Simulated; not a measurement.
Base system: LiH in the rock salt structure (space group Fm-3m, No. 225; a = 4.0075 Å).

(Cell as relaxed with PBE.)

Levels (PAW, earlier PAW set): PBE (420 eV, no spin-orbit coupling); r2SCAN (500 eV, without spin-orbit coupling).

Each level relaxes its own structure.

```tsv
base	PBE	r2SCAN
volume per atom	8.04 Å³	8.02 Å³
lattice parameter a	7.573 bohr	7.566 bohr
band gap	2.98 eV	3.63 eV
```

One thing is altered: every lattice vector is stretched by 1.76 %, atoms relaxed at fixed cell.

| quantity | PBE | r2SCAN |
|---|---|---|
| pressure | -17.4 kbar | -17.4 kbar |
| band gap | 3.02 eV | 3.66 eV |
| electron mass | 0.12 mₑ along k, 1.0 mₑ across (at X) | 0.13 mₑ along k, 0.98 mₑ across (at X) |

PBE's band gap lies 0.64 eV below r2SCAN's; the two agree on the pressure. Neither level is exact; r2SCAN is the comparison here, not a measurement.

The cells carry an imposed strain or load. Effective masses come from finite differences of ±0.01 Å⁻¹. Along k means along the line from Γ to the band edge. No phonon test of stability was made.
